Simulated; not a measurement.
Structures of equal composition on the (100) surface of rock-salt TiN: S on all N sites of the second plane; S on all N sites of the top plane. The slabs share one bottom face, and each structure is named by its start. These are constructed structures in small cells; real faces may alloy, dewet or reconstruct in larger ones, and not all known structures of the face are among them. Slabs of about 13 Å with all that they carry, Fermi-Dirac smearing of 0.1 eV. Bottom of the slabs: a bare face, its two planes held. Relaxed from the named starts with such symmetry as they have, on meshes of like density; energies extrapolated to zero smearing; no spin-orbit coupling, no U. Spin-polarised runs, if any, are marked in brackets, and their order is one that fits the cell; the others ran without spin.

Host crystal: rock-salt TiN, a metal or without a clear band gap (PBE).

All values below come from PBE (plane waves to 420 eV, PAW).

Question: Order them by energy per 1x1 cell (lowest first) at the level PBE.

Answer: S on all N sites of the top plane (0.000 eV (1 S–Ti bonds broke)), S on all N sites of the second plane (1.278 eV (1 N–Ti, 1 S–Ti, 4 Ti–Ti bonds broke))
